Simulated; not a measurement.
NH3 on the 1x1 (110) surface of 3C silicon carbide (cut with top plane C + Si), one in a 2x2 cell, started at the site 'top Si'

Host crystal: 3C silicon carbide, with a band gap (PBE, scalar-relativistic without spin-orbit coupling).

These are PBE (plane waves to 420 eV, PAW) values and carry that method's errors.

Set-up: 52 atoms, 7.7 Å thick at the start under the adsorbate (thin: gaps and levels are the slab's own); mesh 3x3x1; 0.01 eV smearing; dipole correction on; 24 atoms held, the rest relaxed; no symmetry held; no spin, no spin-orbit, no U, no dispersion correction. At the end it is bonded to Si. In PBE it is, or lies within 0.03 eV of, the lowest of the starts that converged.

```yaml
adsorption energy against NH3(g): -1.90 eV
change_of_the_step_from_the_bottom_to_the_top_vacuum_level_against_the_clean_slab: -1.47 eV
energy_released_by_relaxation: 1.50 eV
height of the binding atom over the mean of the host atoms within 0.3 Å of the top one: 148.6 pm
nearest_host_atoms_of_the_binding_atom: Si at 1.90 Å, C at 2.92 Å, C at 3.00 Å
largest_move_of_a_host_atom: 0.20 Å
note: in the relaxation the adsorbate left its starting site by 1.3 Å
cost: very roughly 30 core-minutes
```

A negative adsorption energy means that the adsorbate is more stable on the surface than in its reference.
